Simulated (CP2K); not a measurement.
Several settings converged on ZrO₂ (I4mm, 3 atoms in the cell)

```
CELL_PARAMETERS angstrom
      3.61717     0.00000     0.00000
      1.80859     3.13256     0.00000
      1.80859     1.04419     2.95341
ATOMIC_POSITIONS crystal
  Zr 0.00977 0.00977 0.99023
  O  0.25000 0.25000 0.25000
  O  0.75000 0.75000 0.75000
```

Base method: PBE, GPW, DZVP-MOLOPT-SR-GTH basis, GTH-PBE potentials (GTH_POTENTIALS) (CP2K).

Base settings: CUTOFF = 500 Ry; REL_CUTOFF = 50 Ry; SMEAR/METHOD = FERMI_DIRAC; ELECTRONIC_TEMPERATURE = 116.05 K; KPOINTS/SCHEME = MACDONALD 4 4 4 0.125 0.125 0.125; XC_FUNCTIONAL = PBE; Zr/BASIS_SET = DZVP-MOLOPT-SR-GTH; Zr/POTENTIAL = GTH-PBE-q12; O/BASIS_SET = DZVP-MOLOPT-SR-GTH; O/POTENTIAL = GTH-PBE-q6.

Core times come from one kind of shared machine, to one figure; runs under 30 s give none.

**The k-point mesh**

The second cell is the first with its lattice scaled by 0.98.

Only quantities that move along the ladder and can be compared are tabulated.

```csv
KPOINTS/SCHEME,free energy less the last step's (meV/atom),energy of the compressed cell less the first (meV/atom),pressure (GPa),largest difference of a force vector from the last step's (eV/Å),gap on the mesh (eV)
MACDONALD 2 2 2 0.25 0.25 0.25,181.72,48.84,3.91,0.348,3.000
MONKHORST-PACK 3 3 3,1.71,31.53,0.17,0.024,3.824
MACDONALD 4 4 4 0.125 0.125 0.125,0.16,31.70,0.20,0.001,3.285
MONKHORST-PACK 5 5 5,-0.03,31.71,0.20,0.000,3.472
MACDONALD 6 6 6 0.08333333333 0.08333333333 0.08333333333,0.01,31.72,0.20,0.000,3.285
MONKHORST-PACK 7 7 7,0.00,31.72,0.20,0.000,3.369
MACDONALD 8 8 8 0.0625 0.0625 0.0625,0.00,31.72,0.20,0.000,3.285
```

Coarsest KPOINTS/SCHEME that holds the energy of the compressed cell less the first within 0.5 meV/atom of the last step, with all finer ones: MONKHORST-PACK 3 3 3; the step before is off by 17 meV/atom.

Coarsest KPOINTS/SCHEME that holds the pressure within 0.1 GPa of the last step, with all finer ones: MONKHORST-PACK 3 3 3; the step before is off by 3.7 GPa.

The energy difference between the two cells stays within 1 meV/atom of the last step's from MONKHORST-PACK 3 3 3 on, the total only from MACDONALD 4 4 4 0.125 0.125 0.125 on: much of the error is common to both cells and cancels.

The gap on the mesh jumps up and down from mesh to mesh; it is no smooth measure of convergence.

**Shifted k-point meshes**

Shifted meshes do not hold Γ, so a gap read on them misses any band edge there.

Only quantities that move along the ladder and can be compared are tabulated.

| KPOINTS/SCHEME | free energy less the last step's (meV/atom) | pressure (GPa) | largest difference of a force vector from the last step's (eV/Å) | gap on the mesh (eV) |
|---|---|---|---|---|
| MONKHORST-PACK 2 2 2 | -22.86 | -0.31 | 0.465 | 5.076 |
| MACDONALD 3 3 3 0.1666666667 0.1666666667 0.1666666667 | -1.44 | 0.18 | 0.009 | 4.290 |
| MONKHORST-PACK 4 4 4 | -0.18 | 0.20 | 0.003 | 3.903 |
| MACDONALD 5 5 5 0.1 0.1 0.1 | -0.02 | 0.20 | 0.000 | 3.698 |
| MONKHORST-PACK 6 6 6 | 0.00 | 0.20 | 0.000 | 3.579 |
| MACDONALD 7 7 7 0.07142857143 0.07142857143 0.07142857143 | 0.00 | 0.20 | 0.000 | 3.505 |
| MONKHORST-PACK 8 8 8 | 0.00 | 0.20 | 0.000 | 3.455 |
| MACDONALD 9 9 9 0.05555555556 0.05555555556 0.05555555556 | 0.00 | 0.20 | 0.000 | 3.420 |

Coarsest KPOINTS/SCHEME that holds the free energy within 1 meV/atom of the last step, with all finer ones: MONKHORST-PACK 4 4 4; the step before is off by 1.4 meV/atom.

Coarsest KPOINTS/SCHEME that holds the forces within 0.01 eV/Å of the last step, with all finer ones: MACDONALD 3 3 3 0.1666666667 0.1666666667 0.1666666667; the step before is off by 0.46 eV/Å.

**The width of Fermi-Dirac smearing**

The mesh stays at the base's, so the ladder's end is converged at best in this setting alone.

Only quantities that move along the ladder and can be compared are tabulated.

```csv
ELECTRONIC_TEMPERATURE,free energy less the last step's (meV/atom),pressure (GPa),largest difference of a force vector from the last step's (eV/Å),core time / last (rough)
11604.5 K,-218.83,7.87,0.109,0.6
5802.26 K,-9.83,0.82,0.009,0.8
2320.9 K,-0.01,0.20,0.000,0.8
1160.45 K,0.00,0.20,0.000,1
232.09 K,0.00,0.20,0.000,1
```

Widest ELECTRONIC_TEMPERATURE that holds the free energy within 1 meV/atom of the last step, with all finer ones: 2320.9 K; the step before is off by 9.8 meV/atom.

Widest ELECTRONIC_TEMPERATURE that holds the pressure within 0.2 GPa of the last step, with all finer ones: 2320.9 K; the step before is off by 0.62 GPa.

Widest ELECTRONIC_TEMPERATURE that holds the forces within 0.02 eV/Å of the last step, with all finer ones: 5802.26 K; the step before is off by 0.11 eV/Å.

On the base run: the starting cell has typed, rounded lattice constants, without a prior relaxation at this level. Its lattice was rescaled by up to half a per cent. One atom was moved a little off its site on purpose. Values carry the incompleteness of an atom-centred basis.
